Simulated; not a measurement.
The cell is built on a prototype and need not be the phase stable at ambient conditions.

By PBEsol, the system below comes out a metal.

Without scattering a metal conducts by its projected Fermi surface.

Data:

```yaml
crystal:
  lattice:
    - [2.76652, 0.00000, 0.00000]
    - [0.00000, 3.91245, 0.00000]
    - [0.00000, 1.95622, 1.95622]
  atoms:
    - { symbol: Co, position: [0.00000, 0.00000, 0.00000] }
    - { symbol: P, position: [0.50000, 0.50000, 0.00000] }
```

Space group of this cell: Pm-3m, CsCl type. The cell was relaxed by PBE-D3(BJ).

Signs of the converged moments (0: under 0.4 μB), in the order of the atoms: 0 0.

The current flows along the normal of the first two printed cell vectors. No spin-orbit coupling; the value is a mean over 0.1 eV about the Fermi level. The run is spin-polarised; it started with a moment on Co and converged to a non-magnetic state, which was not compared with magnetic orders.

Problem. Compute, with PBEsol, the ballistic conductance per area.

Solution. 1.3 × 10¹⁵ S/m² for both spins.
